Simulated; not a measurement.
Consider PbTe in the rock salt structure (space group Fm-3m, No. 225; a = 6.442 Å).

All numbers come from PBEsol (plane waves to 420 eV, PAW, no spin-orbit coupling).

One change was made to it. Results:

```csv
quantity,base,after
electron mass (principal values),"0.098, 0.098, 0.26 mₑ (at L)","0.097, 0.097, 0.24 mₑ (at L)"
band gap,0.65 eV,0.57 eV
lattice parameter a,6.442 Å,6.376 Å
hole mass (principal values),"0.073, 0.073, 0.38 mₑ (at L)","0.064, 0.064, 0.33 mₑ (at L)"
```

Question: What was done to the base?
A) pressure 1.5 GPa
B) pressure 0.7 GPa
C) pressure 5 GPa
D) pressure −2 GPa

Answer: A, pressure 1.5 GPa. For comparison, the electron mass in the other runs: pressure 0.7 GPa gives 0.098, 0.098, 0.25 mₑ (at L); pressure 5 GPa gives 0.094, 0.094, 0.19 mₑ (at L); pressure −2 GPa gives 0.10, 0.10, 0.29 mₑ (at L).

With Pb and Te present, leaving out spin-orbit coupling can change the band edges. Load acts through the strain it causes; cell and atoms are relaxed under it. Effective masses come from finite differences of ±0.01 Å⁻¹. Stability against distortions was not tested. Competing high-pressure phases were not computed.

The program is an electronic-structure code.
